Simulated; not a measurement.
A geometry from early in the relaxation of Co on the 1x1 (110) surface of bcc Ta, one in a 2x2 cell, started at the site 'bridge Ta-Ta (span 3.3 Å)'.

```xyz
17
Lattice="5.7487 0.0000 0.0000 -1.9162 5.4200 0.0000 0.0000 0.0000 26.5000" Properties=species:S:1:pos:R:3 pbc="T T T"
Ta     0.9581     1.3550     9.8356
Ta     0.0000     4.0650     9.8356
Ta     3.8325     1.3550     9.8356
Ta     2.8744     4.0650     9.8356
Ta     0.0000     0.0000    12.0695
Ta    -0.9581     2.7100    12.0695
Ta     2.8744     0.0000    12.0695
Ta     1.9162     2.7100    12.0695
Ta     0.9581     1.3550    14.4305
Ta     0.0000     4.0650    14.4305
Ta     3.8325     1.3550    14.4305
Ta     2.8744     4.0650    14.4305
Ta     0.0000     0.0000    16.6644
Ta    -0.9581     2.7100    16.6644
Ta     2.8744     0.0000    16.6644
Ta     1.9162     2.7100    16.6644
Co     0.9581     1.3550    19.2044
```

Set-up: 17 atoms, 6.8 Å thick at the start under the adsorbate (thin: gaps and levels are the slab's own); mesh 5x5x1; 0.1 eV smearing; dipole correction on; one frame; start symmetry kept, larger cells not searched; spin-polarised, no spin-orbit, no U, no dispersion correction.

Question: Which of the free atoms feel forces over three tenths of the largest in PBE, and what are they? Held atoms (counted from 1): 1, 2, 3, 4, 5, 6, 7, 8.

Answer: 

| atom | Fx (eV/Å) | Fy | Fz |
|---|---|---|---|
| Co17 | 0.00 | 0.00 | -2.45 |
| Ta13 | 0.05 | 0.08 | 0.97 |
| Ta16 | -0.05 | -0.08 | 0.97 |
